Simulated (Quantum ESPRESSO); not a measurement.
Quantum ESPRESSO run on Nb3Sn (Pm-3n, 8 atoms in the cell): self-consistent single point.

Method of the run: PBE, PseudoDojo standard norm-conserving (PBE) pseudopotentials (plane waves; Quantum ESPRESSO).

```yaml
crystal:
  lattice:
    - [5.38260, 0.00000, 0.00000]
    - [0.00000, 5.38260, 0.00000]
    - [0.00000, 0.00000, 5.38260]
  atoms:
    - { symbol: Nb, position: [0.25000, 0.00000, 0.50000] }
    - { symbol: Nb, position: [0.75000, 0.00000, 0.50000] }
    - { symbol: Nb, position: [0.50000, 0.75000, 0.00000] }
    - { symbol: Nb, position: [0.50000, 0.25000, 0.00000] }
    - { symbol: Nb, position: [0.00000, 0.50000, 0.75000] }
    - { symbol: Nb, position: [0.00000, 0.50000, 0.25000] }
    - { symbol: Sn, position: [0.00000, 0.00000, 0.00000] }
    - { symbol: Sn, position: [0.50000, 0.50000, 0.50000] }
```

Reference input (self-consistent single point, DFT, PBE, plane waves, PseudoDojo standard norm-conserving (PBE) pseudopotentials): ecutwfc = 85 Ry; occupations = smearing; smearing = cold; degauss = 0.0099958 Ry; potentials = {Nb: Nb.upf, Sn: Sn.upf}; K_POINTS = automatic 4 4 4 0 0 0; conv_thr = 1e-10 Ry; mixing_beta = 0.7. This run's input differs from it in these lines:

```diff
@@ -14,5 +14,3 @@
   ecutwfc = 85
-  occupations = 'smearing'
-  smearing = 'cold'
-  degauss = 0.0099958
+  occupations = 'tetrahedra_opt'
 /
```

Output, abridged:

```
     Self-consistent Calculation

     iteration #  1     ecut=    85.00 Ry     beta= 0.70

     Threshold (ethr) on eigenvalues was too large:
     Diagonalizing with lowered threshold

     total energy              =   -1062.69590290 Ry
     estimated scf accuracy    <       0.65914506 Ry

     iteration #  2     ecut=    85.00 Ry     beta= 0.70

     total energy              =   -1062.83263590 Ry
     estimated scf accuracy    <       0.13157387 Ry

     iteration #  3     ecut=    85.00 Ry     beta= 0.70

     total energy              =   -1062.86771948 Ry
     estimated scf accuracy    <       0.00679249 Ry

   [... 5 blocks of this kind left out ...]

     iteration #  9     ecut=    85.00 Ry     beta= 0.70

     total energy              =   -1062.86925907 Ry
     estimated scf accuracy    <          2.6E-10 Ry

     iteration # 10     ecut=    85.00 Ry     beta= 0.70
     End of self-consistent calculation

     the Fermi energy is    16.4266 ev

!    total energy              =   -1062.86925907 Ry
     estimated scf accuracy    <          5.5E-12 Ry

     convergence has been achieved in  10 iterations

     Forces acting on atoms (cartesian axes, Ry/au):

     atom    1 type  1   force =    -0.00000000    0.00000000    0.00000000
   [... zero for the other atoms too ...]

     Total force =     0.000000     Total SCF correction =     0.000000

          total   stress  (Ry/bohr**3)                   (kbar)     P=      -54.40
  -0.00036984   0.00000000   0.00000000          -54.40        0.00        0.00
   0.00000000  -0.00036984   0.00000000            0.00      -54.40        0.00
   0.00000000   0.00000000  -0.00036984            0.00        0.00      -54.40

   JOB DONE.
```

The run converged in 10 iterations. Against the reference run the free energy rises by 14.5 meV/atom and the pressure moves little (-5.51 to -5.44 GPa). Both runs use a 4×4×4 k-mesh, which is coarse for this metal, so the energy shift mostly reflects how each scheme integrates over too few k-points. It should not be read as a converged difference between smearing and tetrahedra.

The starting cell comes from a database of computed structures (which also holds hypothetical and non-ambient phases and stackings), without a prior relaxation at this level. Its lattice was rescaled by a random factor within 2.5 % of one. Spin polarisation is off. With a pressure of about -5 GPa the cell is away from its equilibrium volume at this level.

Cost on one core of a shared machine: roughly 4 min.
